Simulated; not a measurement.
## Several settings converged on NiPt (P4mm, 2 atoms in the cell)

```yaml
crystal:
  lattice:
    - [2.69639, 0.00000, 0.00000]
    - [0.00000, 2.69639, 0.00000]
    - [0.00000, 0.00000, 3.56043]
  atoms:
    - { symbol: Ni, position: [0.50000, 0.50000, 0.51404], spin: 2.0 }
    - { symbol: Pt, position: [0.00000, 0.00000, 0.00000], spin: 1.0 }
```
(The spins are starting values, not results.)

Base method: PBEsol, default PAW files made with PBE (plane waves).

Base settings: basis.ecutwfc = 420 eV; kpoints.mp_grid.grid = 12 12 9; hamiltonian.xc = pbesol; hamiltonian.pseudopotentials = {kind: paw} (the program's default PAW files); magnetization.spin_polarized = true; scf.occupations.method = fermi_dirac; scf.occupations.width = 0.1 eV.

The count of work is k-points × plane waves × bands × iterations; it is no time. Core times come from one kind of shared machine, to one figure; runs under 30 s give none.

**The k-point mesh**

The second cell is the first with its lattice scaled by 0.98.

Only quantities that move along the ladder and can be compared are tabulated.

The magnetic state is not the same in all runs (site moments differ, or a search went on to a lower state), so steps between rows are not convergence errors alone.

| kpoints.mp_grid.grid | free energy less the last step's (meV/atom) | energy of the compressed cell less the first (meV/atom) | pressure (GPa) | largest difference of a force vector from the last step's (eV/Å) | net moment (μB/atom) | count of work / last |
|---|---|---|---|---|---|---|
| 2 2 2 | 1205.69 | 113.06 | 14.34 | 0.216 | 1.021 | 0.0094 |
| 3 3 3 | 30.80 | 31.86 | -1.67 | 0.047 | 0.000 | 0.017 |
| 5 5 4 | 68.88 | 39.39 | 0.12 | 0.063 | 0.615 | 0.028 |
| 7 7 5 | 8.06 | 29.43 | -1.49 | 0.004 | 0.441 | 0.047 |
| 9 9 7 | -4.88 | 26.33 | -2.19 | 0.013 | 0.367 | 0.11 |
| 12 12 9 | 1.01 | 28.20 | -1.74 | 0.001 | 0.429 | 0.24 |
| 21 21 16 | 0.00 | 28.69 | -1.78 | 0.000 | 0.427 | 1.0 |

Coarsest kpoints.mp_grid.grid that holds the pressure within 0.5 GPa of the last step, with all finer ones: 7 7 5, at 0.047 of the last step's count of work; the step before is off by 1.9 GPa.

Coarsest kpoints.mp_grid.grid that holds the free energy within 2 meV/atom: not settled: the last two steps still differ by 1.0 meV/atom, over half the tolerance, so the ladder does not show it.

Coarsest kpoints.mp_grid.grid that holds the forces within 0.01 eV/Å of the last step, with all finer ones: 12 12 9, at 0.24 of the last step's count of work; the step before is off by 0.013 eV/Å.

**The k-point mesh at a smearing width of 0.05 eV**

In this ladder: scf.occupations.width = 0.05 eV.

The second cell is the first with its lattice scaled by 0.98.

Only quantities that move along the ladder and can be compared are tabulated.

The magnetic state is not the same in all runs (site moments differ, or a search went on to a lower state), so steps between rows are not convergence errors alone.

| kpoints.mp_grid.grid | free energy less the last step's (meV/atom) | energy of the compressed cell less the first (meV/atom) | pressure (GPa) | largest difference of a force vector from the last step's (eV/Å) | net moment (μB/atom) | count of work / last |
|---|---|---|---|---|---|---|
| 4 4 3 | -63.58 | 17.93 | -4.21 | 0.143 | 0.222 | 0.022 |
| 6 6 5 | -25.22 | 25.52 | -2.44 | 0.019 | 0.441 | 0.031 |
| 9 9 7 | -5.77 | 26.97 | -2.15 | 0.014 | 0.446 | 0.066 |
| 13 13 10 | -0.64 | 30.04 | -1.70 | 0.002 | 0.511 | 0.16 |
| 19 19 15 | 0.00 | 29.28 | -1.74 | 0.001 | 0.495 | 0.45 |
| 24 24 18 | 0.00 | 29.51 | -1.70 | 0.000 | 0.503 | 1.0 |

Coarsest kpoints.mp_grid.grid that holds the energy of the compressed cell less the first within 1 meV/atom of the last step, with all finer ones: 13 13 10, at 0.16 of the last step's count of work; the step before is off by 2.5 meV/atom.

Coarsest kpoints.mp_grid.grid that holds the net moment within 0.05 μB/atom of the last step, with all finer ones: 13 13 10, at 0.16 of the last step's count of work; the step before is off by 0.058 μB/atom.

Coarsest kpoints.mp_grid.grid that holds the pressure within 1 GPa of the last step, with all finer ones: 6 6 5, at 0.031 of the last step's count of work; the step before is off by 2.5 GPa.

**The width of Gaussian smearing**

In this ladder: kpoints.mp_grid.grid = 20 20 15; scf.occupations.method = gaussian.

Narrow widths need finer meshes than wide ones, so the last steps can hold mesh noise.

Only quantities that move along the ladder and can be compared are tabulated; pressure and forces are left out, as mesh noise rules them at narrow widths.

The magnetic state is not the same in all runs (site moments differ, or a search went on to a lower state), so steps between rows are not convergence errors alone.

| scf.occupations.width | free energy less the last step's (meV/atom) | energy extrapolated to zero width less the last step's (meV/atom) | net moment (μB/atom) | core time / last (rough) |
|---|---|---|---|---|
| 1 eV | -355.33 | -51.00 | 0.000 | 1 |
| 0.5 eV | -97.80 | -1.18 | 0.000 | 1 |
| 0.3 eV | -31.48 | 1.74 | 0.376 | 1 |
| 0.1 eV | 0.00 | 0.00 | 0.519 | 1 |

Widest scf.occupations.width that holds the free energy within 5 meV/atom: not settled: the last two steps still differ by 31 meV/atom, over half the tolerance, so the ladder does not show it.

Widest scf.occupations.width that holds the net moment within 0.05 μB/atom: not settled: the last two steps still differ by 0.14 μB/atom, over half the tolerance, so the ladder does not show it.

Widest scf.occupations.width that holds the energy extrapolated to zero width within 2 meV/atom: not settled: the last two steps still differ by 1.7 meV/atom, over half the tolerance, so the ladder does not show it.

On the base run: the starting cell comes from a database of computed structures (which also holds hypothetical and non-ambient phases and stackings), without a prior relaxation at this level. Its lattice was rescaled by up to half a per cent. One atom was moved a little off its site on purpose. With one magnetic atom in the cell only a parallel order is possible. The program's pressure includes its estimate of the finite-basis (Pulay) stress.

Left out of this page: 2 runs of the series outside the window shown, repeating another row's setting, or not comparable.

Keys are those of the program.
